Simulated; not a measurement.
```
CELL_PARAMETERS angstrom
      2.71188     0.00000     0.00000
     -1.35594     2.34855     0.00000
      0.00000     0.00000    17.37679
ATOMIC_POSITIONS crystal
  Ru 0.00000 0.00000 0.99970
  Ru 0.66667 0.33333 0.12199
  Ru 0.33333 0.66667 0.25301
  Ru 0.00000 0.00000 0.37530
  Ru 0.33333 0.66667 0.50019
  Ru 0.66667 0.33333 0.62705
  Ru 0.33333 0.66667 0.74795
  Ru 0.66667 0.33333 0.87481
```

Level of theory: PBE (plane waves to 420 eV, PAW). Spin–orbit coupling is left out; the runs are not spin-polarised. Its k-point mesh 27×27×6, Fermi–Dirac width 0.1 eV.

Question: Which polytype is this, and how does it compare with the cubic form?

Answer: Ru 8H (hcchchhc), stacking ACBABCBC, hexagonality 50 %, space group P-3m1 (a stacking that need not occur in nature); -49 meV/atom against 3C, layer spacing over a = 0.8010 (ideal 0.8165).
